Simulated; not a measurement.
Antifluorite K2O was calculated with revPBE (plane waves, PAW).

Run with plane-wave cutoff 520 eV, 10×10×10 k mesh, Fermi–Dirac smearing 0.01 eV, scalar-relativistic PAW data made under PBE.

Computed at the level's own relaxed cell.

```
CELL_PARAMETERS angstrom
      0.00000     3.30396     3.30396
      3.30396     0.00000     3.30396
      3.30396     3.30396     0.00000
ATOMIC_POSITIONS crystal
  K  0.25000 0.25000 0.25000
  K  0.75000 0.75000 0.75000
  O  0.00000 0.00000 0.00000
```

Task: List the 11 lowest band energies at Γ above −25 eV (eV, relative to the valence band maximum), grouping those that round alike.

Result: At Γ: -14.37, -13.56 (×3), -13.03 (×3), -0.36 (×3), 1.70.
